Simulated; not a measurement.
Amorphous Si₂₆O₃₆C₈, 70 atoms at 2.20 g/cm³, one PBE-relaxed geometry, zone centre. Methods: PBE, scalar-relativistic without spin-orbit coupling; r2SCAN, scalar-relativistic without spin-orbit coupling. Plane waves to 420 eV (r2SCAN 500 eV). Both methods give a broken-symmetry spin state: local moments of opposite sign cancel to no net moment (absolute magnetisation 2.1 μB per cell at PBE, 2.2 μB at r2SCAN). In the spin-polarised cell the level spacing at the Fermi energy can part levels of unlike spin. At PBE the levels at both edges of the gap are localised (band-tail or defect states), and the nearest spread-out levels lie 2.4 eV apart at the zone centre.

Preparation: random packing, a CHGNet melt and quench, and a DFT relaxation. O atoms were pushed apart under 1.9 Å during the dynamics, to hinder bonds among them. The hot cell started wider than the set density and was brought back towards it in steps. It is the lowest in DFT energy of 2 quenches. It is a model cell: composition and starting density were chosen by hand, and all elements were melted together. No dispersion term was used. Its density started from a set value of 2.20 and ended at 2.20 g/cm³. Cooling (nominally 400 K/ps over its main leg) ran many orders faster than in experiment, which tends to leave more defects and strain. One small periodic cell is one sample of the glass; other quenches scatter about these values. The volume was held where the preparation left it, at a PBE pressure of -0.4 GPa (tension). Stress components on the final sampling reach 2.4 GPa. Cycles of charging lowered its energy after that relaxation.

The relaxation ran on the zone centre alone. At PBE the level spacing at the Fermi energy is 0.74 eV on a 2×2×2 Γ-centred mesh, and the spacing at the zone centre alone 0.78 eV.

Question: What zone-centre spacing does r2SCAN give, roughly?

Answer: 1.08 eV (+0.30 eV against PBE).

The highest filled and the lowest empty state spread over these numbers of atoms (participation numbers): PBE: 4.4 and 4.2; r2SCAN: 4.2 and 8.0.
